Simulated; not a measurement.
The parent structure is C in the graphite type structure (space group P6_3/mmc, No. 194; a = 2.458 Å, c = 6.563 Å; layered, stacked along the Cartesian z axis). Axes: x lies along a and z along c of the hexagonal cell.

Level of theory: PBEsol-D3(BJ) (plane waves to 420 eV, PAW, no spin-orbit coupling).

Before the change:

```
Item       Result
--------  -------
Pressure  0.0 GPa
```

Now apply this change: a pure shear with ε_xy = ε_yx = 0.0240, atoms relaxed at fixed cell.

Problem. What does the calculation give for the largest internal atomic displacement after the change?

Solution. The largest internal atomic displacement is 0.044 Å.

Problem. What happens to the pressure?

Solution. The pressure (mean of the normal stresses, compression positive) goes from zero to 0.6 GPa.

Problem. What does the calculation give for the energy relative to the base after the change?

Solution. The energy rises by 27 meV/atom.

The cells carry an imposed strain or load. Whether these cells are dynamically stable was not tested.

The program is a code for electronic structure.
